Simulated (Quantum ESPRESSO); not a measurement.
# Habitual settings against a tight run: BAsO4 (I-4, 6 atoms in the cell)

Self-consistent single point.

```
CELL_PARAMETERS angstrom
     -2.19810     2.19810     3.33338
      2.19810    -2.19810     3.33338
      2.19810     2.19810    -3.33338
ATOMIC_POSITIONS crystal
  B  0.25000 0.75000 0.50000
  As 0.00000 0.00000 0.00000
  O  0.14392 0.02663 0.43559
  O  0.97337 0.40896 0.11729
  O  0.59104 0.70833 0.56441
  O  0.29167 0.85608 0.88271
```

Method of the run: PBEsol, GBRV 1.5 ultrasoft (PBESOL) pseudopotentials (plane waves; Quantum ESPRESSO).

Base settings: ecutwfc = 40 Ry; ecutrho = 200 Ry; occupations = fixed; potentials = {B: b_pbesol_v1.4.uspp.F.UPF, As: as_pbesol_v1.uspp.F.UPF, O: o_pbesol_v1.2.uspp.F.UPF}; K_POINTS = automatic 7 7 7 1 1 1; nbnd = 20; conv_thr = 1e-09 Ry.

Tight run (finer mesh or higher cutoff; not a proven limit): ecutwfc: 40 Ry → 56 Ry; ecutrho: 200 Ry → 280 Ry; conv_thr: 1e-09 Ry → 7.3e-11 Ry; K_POINTS: automatic 7 7 7 1 1 1 → automatic 10 10 10 1 1 1. It gave top of the valence band (on the code's own zero) 3.24 eV; gap on the k-point mesh 5.49 eV; pressure 19.67 GPa; largest force (vector length) 1.828 eV/Å.

Quick runs, as changes from the base:
- A: the base itself
- B: ecutwfc: 40 Ry → 20 Ry; ecutrho: 200 Ry → 100 Ry; occupations: fixed → smearing; nbnd: 20 → default; K_POINTS: automatic 7 7 7 1 1 1 → automatic 2 2 2 1 1 1; smearing: default → fermi-dirac; degauss: default → 0.019992 Ry
- C: ecutwfc: 40 Ry → 20 Ry; ecutrho: 200 Ry → 100 Ry; occupations: fixed → smearing; nbnd: 20 → default; conv_thr: 1e-09 Ry → 7.3e-06 Ry; K_POINTS: automatic 7 7 7 1 1 1 → automatic 8 8 8 1 1 1; smearing: default → fermi-dirac; degauss: default → 0.0147 Ry
- D: ecutwfc: 40 Ry → 24 Ry; ecutrho: 200 Ry → 120 Ry; K_POINTS: automatic 7 7 7 1 1 1 → automatic 6 6 6 1 1 1
- E: ecutwfc: 40 Ry → 32 Ry; ecutrho: 200 Ry → 160 Ry; occupations: fixed → smearing; nbnd: 20 → default; K_POINTS: automatic 7 7 7 1 1 1 → automatic 6 6 6 1 1 1; smearing: default → fermi-dirac; degauss: default → 0.0147 Ry
- F: ecutwfc: 40 Ry → 28 Ry; ecutrho: 200 Ry → 140 Ry; conv_thr: 1e-09 Ry → 7.3e-05 Ry; K_POINTS: automatic 7 7 7 1 1 1 → automatic 4 4 4 1 1 1

Gaps are read on each run's own mesh, which may miss the band edges.

The count of work is k-points × plane waves × bands × iterations; it is no time. 

The starting cell comes from a database of computed structures (which also holds hypothetical and non-ambient phases and stackings), without a prior relaxation at this level. Its lattice was rescaled by a random factor within 2.5 % of one. In the base run, with a pressure of about 20 GPa the cell is away from its equilibrium volume at this level. In the base run, forces exceed 1 eV/Å. The shifted mesh does not hold Γ, so a gap read on it misses any band edge there.

```csv
run,energy less tight (meV/atom),pressure less tight (GPa),largest miss in a force vector (eV/Å),gap on the mesh less tight (eV),count of work / tight
A,10.4,0.44,0.036,0.074,0.17
B,2114.6,-111.33,1.052,1.150,0.0034
C,2075.8,-109.76,1.102,-0.081,0.057
D,659.6,-45.96,0.136,0.042,0.058
E,49.5,-4.62,0.066,0.129,0.080
F,188.6,-16.43,0.147,0.346,0.015
```

Among the runs at the tight run's level, the energy misses run from 10.4 to 2114.6 meV/atom.

Left out of this page: 1 run of the series outside the window shown, repeating another row's setting, or not comparable.
